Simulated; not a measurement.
# Computed paths: interstitial Cl in bcc Nb, neutral cell

Consider interstitial Cl in bcc Nb, neutral cell. Calculation: PBE, PAW (plane waves to 420 eV).

Settings: 36 host sites, the relaxed PBE lattice, a 2×2×3 k-point mesh shifted by half a step, smearing 0.10 eV, spin-restricted, no image-charge correction. No zero-point or tunnelling terms. Sites that were not tried may lie lower.

Barriers: single points on a 3×3×4 k-point mesh shifted by half a step at the bands' geometries (they differ from the bands' own by up to 0.05 eV, and are uncertain by about as much).

| Route | Start site over the lowest site run (eV) | Hop (Å) | Forward barrier (eV) | Backward barrier (eV) | Neighbours at the start | Neighbours at the saddle | Saddle order | Forward, on the band's own sampling (eV) |
|---|---|---|---|---|---|---|---|---|
| a concerted move, in which Cl travels most | 0.00 | 1.65 | 1.14 | 1.14 | 2 Nb at 2.22, 4 Nb at 2.41 Å | 4 Nb at 2.27 Å | not checked, on a symmetry element | 1.09 |

Paths come from nudged elastic bands with a climbing image.  A band can be held on a symmetry element, so unchecked saddle points there may be too high.
